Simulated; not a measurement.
```yaml
crystal:
  lattice:
    - [3.13023, 0.00000, 0.00000]
    - [0.00000, 5.01815, 0.00000]
    - [0.00000, 0.00000, 16.11501]
  atoms:
    - { symbol: Si, position: [0.00000, 0.99809, 0.00054] }
    - { symbol: C, position: [0.00000, 0.36907, 0.00314] }
    - { symbol: Si, position: [0.50000, 0.49063, 0.05602] }
    - { symbol: C, position: [0.50000, 0.86934, 0.05311] }
    - { symbol: Si, position: [0.50000, 0.99368, 0.16524] }
    - { symbol: C, position: [0.50000, 0.37099, 0.16753] }
    - { symbol: Si, position: [0.00000, 0.49288, 0.22189] }
    - { symbol: C, position: [0.00000, 0.87066, 0.21977] }
    - { symbol: Si, position: [0.00000, 0.99288, 0.33108] }
    - { symbol: C, position: [0.00000, 0.37066, 0.33320] }
    - { symbol: Si, position: [0.50000, 0.49368, 0.38773] }
    - { symbol: C, position: [0.50000, 0.87099, 0.38544] }
    - { symbol: Si, position: [0.50000, 0.99063, 0.49694] }
    - { symbol: C, position: [0.50000, 0.36934, 0.49986] }
    - { symbol: Si, position: [0.00000, 0.49809, 0.55243] }
    - { symbol: C, position: [0.00000, 0.86907, 0.54983] }
    - { symbol: Al, position: [0.00000, 0.00491, 0.66469] }
    - { symbol: N, position: [0.00000, 0.39154, 0.66085] }
    - { symbol: Al, position: [0.50000, 0.51220, 0.71864] }
    - { symbol: N, position: [0.50000, 0.89200, 0.72340] }
    - { symbol: Al, position: [0.50000, 0.01220, 0.83433] }
    - { symbol: N, position: [0.50000, 0.39200, 0.82957] }
    - { symbol: Al, position: [0.00000, 0.50491, 0.88828] }
    - { symbol: N, position: [0.00000, 0.89154, 0.89212] }
```

These are PBE (plane waves to 420 eV, PAW) values and carry that method's errors. Scalar-relativistic, without spin–orbit coupling; PBE gaps are too small against experiment. Its k-point mesh 8×5×2, Fermi–Dirac width 0.01 eV.

This cell holds two materials in layers. Name them, and give its gap.

A (10-10) superlattice of 4 layers of SiC and 2 of AlN (both in the wurtzite type), in-plane lattice that of AlN; the cell holds Si8C8Al4N4 (SiC held in this type, which need not be the stable form).
- strain of bulk SiC held on this lattice, in plane and along the normal: +1.24 and -1.11 %, then -0.14 %
- PBE gap of the superlattice over the mesh and listed points off it: 2.72 eV
